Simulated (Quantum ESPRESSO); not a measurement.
Output of a Quantum ESPRESSO run (abridged):

```
     Message from routine setup:
     using ibrav=0 with symmetry is DISCOURAGED, use correct ibrav instead
     G-vector sticks info
     --------------------
     sticks:   dense  smooth     PW     G-vecs:    dense   smooth      PW
     Sum         777     777    233               101995   101995   16539

     bravais-lattice index     =            0
     lattice parameter (alat)  =       6.4042  a.u.
     unit-cell volume          =    1624.8817 (a.u.)^3
     number of atoms/cell      =            4
     number of atomic types    =            1
     number of electrons       =        52.00
     number of Kohn-Sham states=           31
     kinetic-energy cutoff     =      60.0000  Ry
     charge density cutoff     =     240.0000  Ry
     scf convergence threshold =      1.0E-09
     mixing beta               =       0.4000
     number of iterations used =            8  local-TF  mixing
     Exchange-correlation= PBE
                           (   1   4   3   4   0   0   0)

     crystal axes: (cart. coord. in units of alat)
               a(1) = (   1.000000   0.000000   0.000000 )
               a(2) = (   0.000000   1.000000   0.000000 )
               a(3) = (   0.000000   0.000000   6.186194 )

     reciprocal axes: (cart. coord. in units 2 pi/alat)
               b(1) = (  1.000000  0.000000  0.000000 )
               b(2) = (  0.000000  1.000000  0.000000 )
               b(3) = (  0.000000  0.000000  0.161650 )

     ./Ta.upf
     Pseudo is Norm-conserving + core correction, Zval = 13.0
     Using radial grid of 1450 points,  8 beta functions with:

     atomic species   valence    mass     pseudopotential
     Ta               13.00   180.94790     Ta( 1.00)

     16 Sym. Ops., with inversion, found ( 8 have fractional translation)

   Cartesian axes

     site n.     atom                  positions (alat units)
         1        Ta     tau(   1) = (   0.0000000   0.0000000   2.8489216  )
         2        Ta     tau(   2) = (   0.5000000   0.5000000   2.3606020  )
         3        Ta     tau(   3) = (   0.0000000   0.0000000   3.8255916  )
         4        Ta     tau(   4) = (   0.5000000   0.5000000   3.3372721  )

   Crystallographic axes

     site n.     atom                  positions (cryst. coord.)
         1        Ta     tau(   1) = (  0.0000000  0.0000000  0.4605290  )
         2        Ta     tau(   2) = (  0.5000000  0.5000000  0.3815920  )
         3        Ta     tau(   3) = (  0.0000000  0.0000000  0.6184080  )
         4        Ta     tau(   4) = (  0.5000000  0.5000000  0.5394710  )

     number of k points=    21  Gaussian smearing, width (Ry)=  0.0037
                       cart. coord. in units 2pi/alat
        k(    1) = (   0.0000000   0.0000000   0.0000000), wk =   0.0200000
        k(    2) = (   0.0000000   0.1000000   0.0000000), wk =   0.0800000
        k(    3) = (   0.0000000   0.2000000   0.0000000), wk =   0.0800000
   [... 18 lines left out ...]

     Dense  grid:   101995 G-vectors     FFT dimensions: (  32,  32, 200)

     Initial potential from superposition of free atoms

     starting charge      51.9963, renormalised to      52.0000

     negative rho (up, down):  4.517E-05 0.000E+00

     Self-consistent Calculation

     iteration #  1     ecut=    60.00 Ry     beta= 0.40
     Davidson diagonalization with overlap

---- Real-time Memory Report at c_bands before calling an iterative solver
           241 MiB given to the printing process from OS
           203 MiB allocation reported by mallinfo(arena+hblkhd)
------------------
     ethr =  1.00E-02,  avg # of iterations =  2.8

     total energy              =    -520.57745189 Ry
     estimated scf accuracy    <       2.98440809 Ry

     iteration #  2     ecut=    60.00 Ry     beta= 0.40
     Davidson diagonalization with overlap

---- Real-time Memory Report at c_bands before calling an iterative solver
           301 MiB given to the printing process from OS
           237 MiB allocation reported by mallinfo(arena+hblkhd)
------------------
     ethr =  5.74E-03,  avg # of iterations =  1.0

     total energy              =    -520.28698861 Ry
     estimated scf accuracy    <       1.52832664 Ry

     iteration #  3     ecut=    60.00 Ry     beta= 0.40
     Davidson diagonalization with overlap

---- Real-time Memory Report at c_bands before calling an iterative solver
           304 MiB given to the printing process from OS
           240 MiB allocation reported by mallinfo(arena+hblkhd)
------------------
     ethr =  2.94E-03,  avg # of iterations =  4.6

     total energy              =    -520.25201628 Ry
     estimated scf accuracy    <       1.21168747 Ry

   [... 21 blocks of this kind left out ...]

     iteration # 25     ecut=    60.00 Ry     beta= 0.40
     Davidson diagonalization with overlap

---- Real-time Memory Report at c_bands before calling an iterative solver
           326 MiB given to the printing process from OS
           262 MiB allocation reported by mallinfo(arena+hblkhd)
------------------
     ethr =  3.36E-12,  avg # of iterations =  5.7

     total energy              =    -520.51490992 Ry
     estimated scf accuracy    <          6.2E-09 Ry

     iteration # 26     ecut=    60.00 Ry     beta= 0.40
     Davidson diagonalization with overlap

---- Real-time Memory Report at c_bands before calling an iterative solver
           326 MiB given to the printing process from OS
           262 MiB allocation reported by mallinfo(arena+hblkhd)
------------------
     ethr =  3.36E-12,  avg # of iterations =  4.6

     End of self-consistent calculation

          k = 0.0000 0.0000 0.0000 ( 12697 PWs)   bands (ev):

   -65.3796 -65.3792 -64.5209 -64.4424 -31.8787 -31.8564 -31.7216 -31.7216
   -31.7054 -31.7054 -31.1040 -31.0073 -31.0073 -30.7543 -30.6725 -30.6725
    -4.1077  -2.1756  -0.3050  -0.1622  -0.1087   0.9537   2.9622   3.0465
     3.1353   3.4824   3.4824   3.6046   3.6046   3.6778   4.7411

     occupation numbers
     1.0000   1.0000   1.0000   1.0000   1.0000   1.0000   1.0000   1.0000
     1.0000   1.0000   1.0000   1.0000   1.0000   1.0000   1.0000   1.0000
     1.0000   1.0000   1.0000   1.0000   1.0000   1.0000   1.0000   0.9673
     0.2512   0.0000   0.0000   0.0000   0.0000   0.0000   0.0000

          k = 0.0000 0.1000 0.0000 ( 12705 PWs)   bands (ev):

   -65.3790 -65.3786 -64.5187 -64.4440 -31.8832 -31.8564 -31.7342 -31.7275
   -31.7163 -31.7018 -31.0984 -31.0304 -31.0021 -30.7386 -30.6826 -30.6824
    -3.9181  -2.0382  -0.1984  -0.1022   0.0221   1.0219   2.7583   2.9187
     3.1119   3.1205   3.3174   3.6962   3.7374   3.9767   4.1759

     occupation numbers
     1.0000   1.0000   1.0000   1.0000   1.0000   1.0000   1.0000   1.0000
     1.0000   1.0000   1.0000   1.0000   1.0000   1.0000   1.0000   1.0000
     1.0000   1.0000   1.0000   1.0000   1.0000   1.0000   1.0000   1.0000
     0.4972   0.4001   0.0000   0.0000   0.0000   0.0000   0.0000

   [... 19 blocks of this kind left out ...]

     the Fermi energy is     3.1116 ev

!    total energy              =    -520.51490992 Ry
     estimated scf accuracy    <          9.0E-10 Ry
     smearing contrib. (-TS)   =      -0.00050616 Ry
     internal energy E=F+TS    =    -520.51440376 Ry

     The total energy is F=E-TS. E is the sum of the following terms:
     one-electron contribution =   -2668.74706152 Ry
     hartree contribution      =    1328.60170021 Ry
     xc contribution           =    -117.65573672 Ry
     ewald contribution        =     937.28669427 Ry

     convergence has been achieved in  26 iterations

     Forces acting on atoms (cartesian axes, Ry/au):

     atom    1 type  1   force =     0.00000000    0.00000000   -0.03157196
     atom    2 type  1   force =     0.00000000    0.00000000    0.05774016
     atom    3 type  1   force =     0.00000000    0.00000000   -0.05774016
     atom    4 type  1   force =     0.00000000    0.00000000    0.03157196

     Total force =     0.093067     Total SCF correction =     0.000150

          total   stress  (Ry/bohr**3)                   (kbar)     P=      -58.89
  -0.00046406   0.00000000   0.00000000          -68.27        0.00        0.00
   0.00000000  -0.00046406   0.00000000            0.00      -68.27        0.00
   0.00000000   0.00000000  -0.00027278            0.00        0.00      -40.13

   JOB DONE.
```

**Question.** Reconstruct the input of this run.

**Answer.** Other spellings and defaults could give the same log, and not every line can be read from it. The input that was run (DFT, PBE, plane waves, PseudoDojo standard norm-conserving (PBE) pseudopotentials):

```fortran
&CONTROL
   calculation = 'scf',
   prefix = 'scf',
   outdir = './tmp',
   pseudo_dir = './',
   verbosity = 'high',
   tprnfor = .true.,
   tstress = .true.,
/
&SYSTEM
   ibrav = 0,
   nat = 4,
   ntyp = 1,
   ecutwfc = 60,
   occupations = 'smearing',
   smearing = 'gauss',
   degauss = 0.0036749,
/
&ELECTRONS
   conv_thr = 1.0d-9,
   mixing_beta = 0.4,
   mixing_mode = 'local-TF',
/
ATOMIC_SPECIES
Ta   180.9479  Ta.upf
ATOMIC_POSITIONS {alat}
Ta    0.00000000    0.00000000    2.84892158
Ta    0.50000000    0.50000000    2.36060201
Ta    0.00000000    0.00000000    3.82559165
Ta    0.50000000    0.50000000    3.33727208
K_POINTS {automatic}
10 10 1  0 0 0
CELL_PARAMETERS {angstrom}
   3.38896600     0.00000000     0.00000000
   0.00000000     3.38896600     0.00000000
   0.00000000     0.00000000    20.96480000
```

The starting cell comes from a database of computed structures (which also holds hypothetical and non-ambient phases and stackings), without a prior relaxation at this level. The slab is cut from that crystal, and its faces are unrelaxed. Its lattice was rescaled in the plane by a random factor within 2.5 % of one. Spin polarisation is off. Forces in this geometry exceed 1 eV/Å.
